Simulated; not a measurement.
Formation energy of the localised charge states of Fe on the Zr site in metastable polar orthorhombic ZrO2 (start: the Zr site; 96-site cell, 2×2×2 shifted sampling) against the Fermi level, O-rich (Δμ(Zr) = -10.19 eV, Δμ(Fe) = -2.97 eV, bounded by Fe2O3 (R-3c); only phases computed here count, gases as isolated molecules at 0 K). The numbers are results of PBE, PAW (plane waves to 420 eV), not measurements.

Charges with a result: +1, 0, −1, −2. Others weren't obtained, and one of them could lie lower, also by skipping a charge.

Set-up: 96-site cell; 2×2×2 shifted k-points; charged states image-corrected; no Hubbard U; energies good to tenths of an eV; flagged in the runs: a host whose relaxation on this sampling wasn't shown to rest, a strain field that reaches the edge of the cell.

```
E_F − E_VBM (eV)  q = +1  q = 0  q = −1  q = −2
----------------  ------  -----  ------  ------
0.00               -0.05   0.76    1.67    4.12
0.42                0.37   0.76    1.25    3.27
0.85                0.80   0.76    0.82    2.42
1.27                1.22   0.76    0.40    1.57
1.70                1.65   0.76   -0.03    0.72
2.12                2.07   0.76   -0.45   -0.13
2.55                2.50   0.76   -0.88   -0.98
2.98                2.92   0.76   -1.30   -1.83
3.40                3.35   0.76   -1.73   -2.68
```

Crossings of the lowest lines: (+1/0) at 0.81 eV; (0/−1) at 0.91 eV; (−1/−2) at 2.45 eV.
